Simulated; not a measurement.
H interstitial started on O in ferroelectric LiNbO3 (the name describes the start): one set of geometries, relaxed with PBE, evaluated (PAW, plane waves to 420 eV, 500 eV under r2SCAN) with PBE, r2SCAN.

Details: 120-site cell; 2×2×2 Γ-centred k-points; start: bound to O, open side; charged states image-corrected; not converged in cell size; relaxed from one start, so a lower configuration may exist; flagged in the runs: a host whose relaxation on this sampling wasn't shown to rest, a strain field that reaches the edge of the cell.

```json
[
 {"quantity": "host gap (eV)", "PBE": "3.53", "r2SCAN": "3.94"},
 {"quantity": "ε(+1/0) above the VBM (eV)", "PBE": "3.37", "r2SCAN": "3.74"},
 {"quantity": "neutral formation energy against H2 molecule in a box (eV)", "PBE": "1.12", "r2SCAN": "1.16"},
 {"quantity": "largest moment on one atom at charge 0 (μB)", "PBE": "0.13", "r2SCAN": "0.15"}
]
```

PBE narrows the gap by 0.41 eV against r2SCAN, the highest level run, and puts the level shown 0.37 eV lower above the valence-band maximum (from the rounded values). At charge 0 the hydrogen is bound to O and the extra electron is spread over many atoms (at most 0.13 to 0.15 μB on one, of 1 μB in all). The level therefore lies near the conduction-band edge and shifts with it between the functionals, and its small depth below that edge isn't settled in a cell of this size.

The program is an electronic-structure code.
